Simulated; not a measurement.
HfC: response to strain

Start from HfC in the rock salt structure (space group Fm-3m, No. 225; a = 4.651 Å; relaxed with 0.1 eV smearing). Axes: x, y, z lie along the cube axes.

Strains are applied to the cell and any free atomic positions relax.

The values are results of PBE, without spin-orbit coupling, not measurements.

Candidates:
(a) uniaxial strain ε_zz = +2.00 %
(b) uniaxial strain ε_zz = +1.00 %
(c) uniaxial strain ε_zz = −0.50 %

Notes on the quantities. energy relative to the base: free energy F.

Problem. Order them by energy relative to the base, highest first.

Solution. (a) uniaxial strain ε_zz = +2.00 % (+7.3 meV/atom), (b) uniaxial strain ε_zz = +1.00 % (+1.9 meV/atom), (c) uniaxial strain ε_zz = −0.50 % (+0.5 meV/atom)

Whether these cells are dynamically stable was not tested. The final runs are not spin-polarised.
